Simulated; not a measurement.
Band offset of SrTe/NaI (110) on SrTe by the potential line-up, from a (110) superlattice of 7 layers of SrTe and 7 of NaI (both in the rock salt type), in-plane lattice that of SrTe; the cell holds Sr7Te7Na7I7. Offsets are the edge of NaI less that of SrTe.

Values marked by level come from PBE (plane waves to 420 eV, PAW); HSE06 (plane waves to 420 eV, PAW). Geometries and values that name no level are of the first. Scalar-relativistic, without spin–orbit coupling; with elements this heavy it can move edges by tenths of an eV. Its k-point mesh 5×4×1, Fermi–Dirac width 0.01 eV. HSE06 ran on meshes of its own (4×3×4, 4×3×5); its edges and gaps are taken over the mesh and over extra points off it, mostly where PBE has its edges.

```csv
quantity (eV),SrTe,NaI
valence edge over the bulk's mean potential (HSE06),1.537,-2.104
conduction edge over the same (HSE06),4.044,2.282
```

In the superlattice the mean electrostatic potential energy in NaI lies +2.110 eV against that in SrTe (PBE).

### Question
Work out the offsets and the type of alignment.

### Answer
Valence: -2.104 − (1.537) + (+2.110) = -1.53 eV. Conduction: 2.282 − (4.044) + (+2.110) = +0.35 eV. The junction is type I (straddling).
